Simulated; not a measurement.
Start of a relaxation of fluorite-type CoSi2 (0 0 1) on Si0.5Ge0.5, ordered in pairs of (001) planes (0 0 1), half a monolayer of S at both interfaces (film strained to the substrate, faces as cut), prepared with a machine-learned potential:

```xyz
46
Lattice="7.9266 0.0000 0.0696 0.0000 3.9578 0.0100 3.2314 0.4034 28.2269" Properties=species:S:1:pos:R:3 pbc="T T T"
Ge     4.7625     4.0618     0.8070
Ge     7.3629     3.9913     0.8399
Ge     4.1262     2.0691     2.2175
Ge     7.9011     2.0121     2.2841
Ge     3.9018     3.9994     6.3912
Ge     7.9907     3.9981     6.4252
Ge     3.8317     2.0174     7.8801
Ge     7.9125     2.0157     7.9289
Ge     3.9142     4.0026    12.0869
Ge     7.6758     4.0014    12.0552
Ge     4.4788     2.0246    13.6120
Ge     7.0471     2.0264    13.4798
Si     5.9878     2.0198     3.7847
Si     2.0439     2.0306     3.5200
Si     1.9991     4.0043     4.8581
Si     5.9591     3.9946     5.0879
Si     5.8519     2.0187     9.2355
Si     1.9037     2.0123     9.3844
Si     1.8693     3.9868    10.7230
Si     5.7936     3.9949    10.5453
Co     9.2612     3.9633    20.4137
Co     5.2520     3.9753    20.4172
Co     3.4005     2.0177    17.7918
Co     7.2686     2.0265    17.7875
Co     8.8100     3.8937    25.5178
Co     4.7800     4.5211    24.8793
Co     3.2343     1.8295    23.0406
Co     7.2591     2.1380    22.8814
Si     7.2457     3.9686    19.1866
Si     3.3024     3.9847    19.1519
Si     9.2503     1.9844    19.1944
Si     5.2657     2.0093    19.1633
Si     9.2984     1.9884    16.7687
Si     5.3209     1.7070    16.4850
Si     7.1253     3.9863    16.6982
Si     3.5474     3.9786    16.6943
Si     6.9607     4.1996    24.2231
Si     2.8186     3.8266    24.2713
Si     9.0842     1.9282    24.3135
Si     5.2465     2.4988    24.1097
Si     9.2204     2.0142    21.6888
Si     5.1846     1.9523    21.6975
Si     7.2772     4.0938    21.7102
Si     3.2580     3.9263    21.7399
S      9.4713     0.0805    15.3123
S      8.7032     1.9227    26.5030
```

Level of theory: PBE (plane waves to 420 eV, PAW). Spin–orbit coupling is left out; the runs are not spin-polarised. Its k-point mesh 4×7×1, Fermi–Dirac width 0.05 eV.

Held fixed: cell quantities a, b, gamma; free forces relaxed under 0.04 eV/Å.

Question: What does it relax into, and how much energy is released?

Answer: The energy falls by 4.159 eV, and the end has space group P1.

```xyz
46
Lattice="7.9134 0.0004 0.4620 0.0009 3.9578 -0.0173 4.6396 0.2139 26.3720" Properties=species:S:1:pos:R:3 pbc="T T T"
Ge     6.1540     4.5399     0.6563
Ge     8.7904     4.4637     0.3186
Ge     5.4489     2.5726     1.9861
Ge     9.2052     2.5111     1.8665
Ge     5.0714     4.5479     5.8691
Ge     9.1553     4.5119     6.2043
Ge     4.9837     2.5846     7.3611
Ge     9.0626     2.5310     7.6725
Ge     4.8964     4.3514    11.5503
Ge     8.6810     4.7532    11.7092
Ge     5.4953     2.3210    12.9859
Ge     7.9271     2.8200    12.9924
Si     7.3423     2.5518     3.4648
Si     3.2259     2.5239     2.9496
Si     3.1926     4.5125     4.2992
Si     7.2324     4.5350     4.7553
Si     6.9286     2.5746     8.8078
Si     3.0020     2.5556     8.7808
Si     2.9210     4.5374    10.1282
Si     6.8506     4.5629    10.1093
Co     9.5537     3.3943    19.5087
Co     5.6757     3.3933    19.2716
Co     3.8441     1.4460    16.6783
Co     7.7926     1.3436    16.5799
Co     9.0921     3.2527    24.5253
Co     5.0478     3.9882    24.0511
Co     3.5445     1.2648    21.7976
Co     7.4609     1.6338    21.9854
Si     7.6964     3.3604    18.0627
Si     3.7053     3.4247    17.9680
Si     9.6524     1.4098    18.2577
Si     5.7890     1.4161    18.0162
Si     9.9288     1.3965    15.7482
Si     5.7683     1.3762    15.3614
Si     7.8077     3.3091    15.4426
Si     4.2126     3.4089    15.5179
Si     7.2233     3.6440    23.2359
Si     3.1797     3.2508    22.9663
Si     9.3505     1.2876    23.3006
Si     5.4285     1.9319    23.0995
Si     9.5288     1.4207    20.7965
Si     5.5751     1.4162    20.5631
Si     7.5344     3.5711    20.6869
Si     3.5926     3.2821    20.4607
S     10.4510    -0.6273    14.5128
S      8.9338     1.2646    25.6468
```
